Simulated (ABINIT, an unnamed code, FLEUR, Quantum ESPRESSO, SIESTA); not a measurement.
One structure in several programs: ZnTe (F-43m, 2 atoms in the cell)

Self-consistent single point.

```
CELL_PARAMETERS angstrom
      0.00000     3.03575     3.03575
      3.03575     0.00000     3.03575
      3.03575     3.03575     0.00000
ATOMIC_POSITIONS crystal
  Zn 0.50000 0.50000 0.50000
  Te 0.25000 0.25000 0.25000
```

Shared settings, as the unnamed code writes them: kpoints.mp_grid.grid = 6 6 6; magnetization.spin_orbit = true; scf.occupations.method = fixed. Potentials and cutoffs stand in the table.

```json
[
 {"code": "FLEUR", "model": "PBE, all-electron FLAPW (FLEUR), scalar-relativistic valence with spin-orbit coupling in second variation", "pressure (GPa)": "–", "gap on the mesh (eV)": "1.048", "cutoff": "Kmax 4.4 1/bohr"},
 {"code": "unnamed code", "model": "PBE with spin-orbit coupling, PAW files", "pressure (GPa)": "2.60", "gap on the mesh (eV)": "1.038", "cutoff": "default"},
 {"code": "ABINIT", "model": "PBE, spin-orbit coupling, PAW (JTH v2.0 PBE PAW)", "pressure (GPa)": "2.80", "gap on the mesh (eV)": "1.068", "cutoff": "30 Ha"},
 {"code": "Quantum ESPRESSO", "model": "PBE, spin-orbit coupling, PseudoDojo fully relativistic norm-conserving (PBE) pseudopotentials", "pressure (GPa)": "2.68", "gap on the mesh (eV)": "1.035", "cutoff": "85 Ry"},
 {"code": "SIESTA", "model": "GGA PBE with spin-orbit coupling, numerical atomic orbitals TZP, PseudoDojo PBE fully relativistic norm-conserving potentials (rewritten from UPF to PSML)", "pressure (GPa)": "–", "gap on the mesh (eV)": "1.312", "cutoff": "grid 350 Ry"}
]
```

A dash marks a value that a program does not give, or that is left out as unsure.

Gaps are read on the mesh.

The spread over the programs that give each value: pressure within 0.20 GPa; gap on the mesh within 0.277 eV.

SIESTA uses small atom-centred bases, whose incompleteness enters pressures, forces and empty levels differently from a plane-wave cutoff. FLEUR treats all electrons, but the usual bases taken here (sphere radii, linearisation, local orbitals, empty states) were not tested for convergence, so the values are no reference for the others. The unnamed code's pressure is given at a fixed set of plane waves, as the other plane-wave codes print theirs; with its correction for the finite basis it is 2.67 GPa. In the gap, SIESTA (by 0.273) lies more than 0.12 eV from the median of the plane-wave programs.

The starting cell comes from a database of computed structures (which also holds hypothetical and non-ambient phases and stackings), without a prior relaxation at this level. Its lattice was rescaled by a random factor within 2.5 % of one.

Left out of this page: Elk (with a known weakness of the program).

Keys are those of the unnamed code.
